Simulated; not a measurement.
Results of PBEsol (plane waves, PAW) for SnSe (Cmcm, No. 63; start COD 9008296; the formula has other measured phases).

The input as run:

Input:
```yaml
crystal:
  lattice:
    - [2.0930868679, -5.7246122266, 0.0]
    - [2.0930868679, 5.7246122266, 0.0]
    - [0.0, 0.0, 4.1726207011]
  atoms:
    - { symbol: Sn, position: [0.8772205899, 0.1227794101, 0.25] }
    - { symbol: Sn, position: [0.1227794101, 0.8772205899, 0.75] }
    - { symbol: Se, position: [0.6412574659, 0.3587425341, 0.25] }
    - { symbol: Se, position: [0.3587425341, 0.6412574659, 0.75] }
basis:
  ecutwfc: 520
  ecutrho_ratio: 4
  xc_grid: 2
kpoints:
  mp_grid: { grid: [8, 8, 8] }
hamiltonian:
  xc: pbesol
  dispersion: none
  pseudopotentials: { paw: { folder: ./paw }, kind: paw }
scf:
  occupations: { method: fermi_dirac, width: 0.01 }
output:
  forces: true
  stress: true
  eigenvalues: true
relax:
  f_tol: 0.004
  escape_saddle: false
  max_steps: 80
  cell: { stress_tol: 0.02, fix: [volume] }
```

Excerpt of the program's output:

```
Relaxation: its limit of steps is 80 (relax.max_steps)
Crystal: 4 atoms, lattice volume = 99.994 Å³
Basis set: ecut = 520 eV, 2681 PW (Γ), exchange–correlation on 96×96×64 points (8 copies of the dense FFT grid, shifted against one another)
Bands: 36, of which v1, the nominal top of the filled ones, is band 30 counted from 1 (29 counted from 0)
Symmetry: 8 space group operations
Space group: Cmcm (ITA 63), of the structure as read, at distance tolerance 4.6e-5 Å
k-points: 105 of 512
Initial density: superposition of atomic densities (chi_scale 0.1, normalization cell, long waves kept (reshape's long-wave potential 0.01 eV rms))
Functional: x = pbesol(κ = 0.804, μ = 0.12345679012345678), c = pbesol(β = 0.046)
SCF iter   1: F=—  HF=-22750.226612 eV  |F-HF|=—  |Δ(HF+E_count)|=         —  Δρ=2.87e-2  dr2=1.10e0
SCF iter   2: F=—  HF=-22749.960698 eV  |F-HF|=—  |Δ(HF+E_count)|=   2.66e-1  Δρ=1.60e-2  dr2=3.18e-1
  ...
SCF 1 converged in 8 iterations: F = -22749.855240 eV  dr2 = 4.33e-8
Crystal: 4 atoms, lattice volume = 99.994 Å³
Basis set: ecut = 520 eV, 2693 PW (Γ), exchange–correlation on 96×96×64 points (8 copies of the dense FFT grid, shifted against one another)
Initial density: handed on by an earlier stage of this run
SCF 2 converged in 6 iterations: F = -22749.853970 eV  dr2 = 2.27e-8
Crystal: 4 atoms, lattice volume = 99.994 Å³
Basis set: ecut = 520 eV, 2689 PW (Γ), exchange–correlation on 96×96×64 points (8 copies of the dense FFT grid, shifted against one another)
SCF 3 converged in 9 iterations: F = -22749.857404 eV  dr2 = 1.17e-12
Crystal: 4 atoms, lattice volume = 99.994 Å³
SCF 4 converged in 4 iterations: F = -22749.857410 eV  dr2 = 5.31e-10
Crystal: 4 atoms, lattice volume = 99.994 Å³
SCF iter   4: F=—  HF=-22749.857411 eV  |F-HF|=—  |Δ(HF+E_count)|=  1.16e-10  Δρ=1.03e-7  dr2=1.26e-11
SCF iter   5: F=-22749.857411 eV  HF=-22749.857411 eV  |F-HF|=0.00e0  |Δ(HF+E_count)|=  7.28e-12  Δρ=2.66e-8  dr2=5.13e-13
SCF 5 converged in 5 iterations: F = -22749.857411 eV  dr2 = 5.13e-13
SCF converged after 5 iterations
Free energy (F): -22749.857411 eV
Internal energy: -22749.857410 eV  (E = F + TS)
E sigma→0 (E₀):  -22749.857410 eV
Fermi energy:    9.843668 eV
--- Forces (eV/Å), atoms counted from 1 ---
  atom   1  Sn     0.00000000    -0.00122390    -0.00000000
  atom   2  Sn    -0.00000000     0.00122390     0.00000000
  atom   3  Se     0.00000000     0.00150653    -0.00000000
  atom   4  Se    -0.00000000    -0.00150653     0.00000000
--- Stress (GPa, compression-positive) ---
        0.876773      -0.000000      -0.000000
       -0.000000       0.905100       0.000000
       -0.000000       0.000000       0.875984
  P = ⅓ Tr σ = 0.8860 GPa (8.860 kbar)
```

The cell is one volume of an energy–volume scan, off the minimum.

The PAW data were made under PBE.

Note: the relaxation could not lower the start's symmetry, so the cell can be a saddle point above a distorted one.
